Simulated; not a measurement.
**What pressure 0.9 GPa does to NbAs**

Start from NbAs (space group I4_1md, No. 109; a = 3.4581 Å, c = 11.7643 Å).

Modification: a hydrostatic pressure of 0.9 GPa.

The values are results of r2SCAN/PAW, no spin-orbit coupling, not measurements. Γ-centred 19×19×19 mesh, Fermi–Dirac width 0.05 eV.

```tsv
quantity	base	changed	shift
volume per atom	17.59 Å³	17.49 Å³	-0.092 Å³
density	7.92 g/cm³	7.97 g/cm³	+0.042 g/cm³
lattice parameter a	3.458 Å	3.453 Å	-0.005 Å
c/a ratio	3.402	3.399	-0.003
shortest interatomic distance	2.624 Å	2.619 Å	-0.005 Å
enthalpy H = E + PV relative to the base's energy	–	+0.10 eV/atom	–
band gap	zero	zero	–
```

Load acts through the strain it causes; cell and atoms are relaxed under it. Whether these cells are dynamically stable was not tested. All final runs are without spin polarisation. The zero gap is a property of the material: NbAs is a Weyl semimetal, though its Weyl points themselves need spin-orbit coupling to be described.
